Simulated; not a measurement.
## zincblende GaN (F-43m) under uniaxial stress along [110]: levels of theory

```
GaN
1.0
    0.00000     2.24906     2.24906
    2.24906     0.00000     2.24906
    2.24906     2.24906     0.00000
Ga N
1 1
Direct
  0.00000   0.00000   0.00000
  0.25000   0.25000   0.25000
```

Geometry: cell and atoms relaxed with PBEsol, then loaded (compression positive). The program gave the bands at 2 levels on these cells. SOC is spin-orbit coupling.

| Level | gap at -20.00 GPa (eV) | gap unloaded (eV) | gap at 12.00 GPa (eV) |
|---|---|---|---|
| PBE+SOC | 1.170 | 1.752 | 1.636 |
| r2SCAN+SOC | 1.567 | 2.166 | 2.052 |

**Question.** Compare the spread of the gaps with that of the shifts.

**Answer.** Loaded minus unloaded: PBE+SOC -0.582 and -0.116 eV; r2SCAN+SOC -0.599 and -0.114 eV. The unloaded gaps spread over 0.414 eV and the shifts over 0.017 eV, so the levels agree better on the shift. Adding the shifts of PBE+SOC to the unloaded gap of r2SCAN+SOC gives 1.584 and 2.050 eV, against 1.567 and 2.052 eV computed.

 Gaps are resolved to about 0.01 eV; the mean electron masses of the levels agree within half at each load. Every relaxation keeps the zincblende phase, so a transition, a distortion that breaks the symmetry or fracture can't show.

GaN (F-43m) is not the form stable at room temperature and pressure; it is a metastable, high-pressure, high- or low-temperature or hypothetical form.
